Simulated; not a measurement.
**Amorphous Ti16O32**

A CHGNet melt-quench gave the starting glass, which DFT then relaxed. O atoms were pushed apart under 1.9 Å during the dynamics, to hinder bonds among them. It is a model cell: composition and starting density were chosen by hand, and all elements were melted together. No dispersion term was used.

Methods: PBE, scalar-relativistic without spin-orbit coupling; r2SCAN, scalar-relativistic without spin-orbit coupling; HSE06, scalar-relativistic without spin-orbit coupling. Geometry, pressure, stress and energy are those of the PBE run. Its sampling: a 2×2×2 Γ-centred mesh; Fermi-Dirac width 0.02 eV; no spin polarisation. Other functionals are single points at the zone centre (r2SCAN at 500 eV; exact exchange cut at the cell's faces), free to take moments where seeds were set. At PBE the levels at the filled edge of the gap are localised (band-tail or defect states).

```yaml
number_of_atoms_in_the_cell: 48
Density (held, not predicted): 3.83 g/cm³
volume_per_atom: 11.55 Å³
Pressure on a 2×2×2 Γ-centred mesh: 2.63 GPa
Largest force and stress component on that mesh (the relaxation ran on the zone centre alone): 0.17 eV/Å and 5.2 GPa
Energy relative to anatase TiO2 (lowest mix at this level among the phases computed, not always the ambient ones): 0.182 eV/atom
Level gap on a 2×2×2 Γ-centred mesh (PBE): 2.36 eV
Level gap at the zone centre (PBE): 2.51 eV
Level gap at the zone centre (r2SCAN): 2.83 eV
Level gap at the zone centre (HSE06): 3.99 eV
```

Neighbours within Ti-Ti 3.12 Å, Ti-O 2.52 Å, O-O 1.58 Å count as bonded. Two cations that share two anions don't count as bonded, nor two that share one unless they lie closer than Ti-Ti 3.04 Å.

```
Property                                                                                                                 Value
---------------------------------  -------------------------------------------------------------------------------------------
Mean coordination of Ti by anions  5.88 (5 with 5, 9 with 6, 1 with 7, 1 with 8); 2 close contacts or bonds to cations besides
Mean coordination of O                                                                    2.94 (7 with 2, 20 with 3, 5 with 4)
Mean Ti-O bond                                                                            1.991 Å (spread 0.145 Å, 94 counted)
Mean Ti-Ti close contact                                                                   3.004 Å (spread 0.000 Å, 1 counted)
```

Its density started from a set value of 3.83 g/cm³. The simulated quench (nominally 2000 K/ps over its main leg) is rapid and tends to freeze in more defects than a deposited or slowly cooled glass has. Values belong to this one cell and scatter from quench to quench. The volume was held where the preparation left it, at a PBE pressure of 2.6 GPa. Stress components on the final sampling reach 5.2 GPa. On a 2×2×2 Γ-centred mesh force components of up to 0.17 eV/Å stay, since the relaxation ran on the zone centre alone.
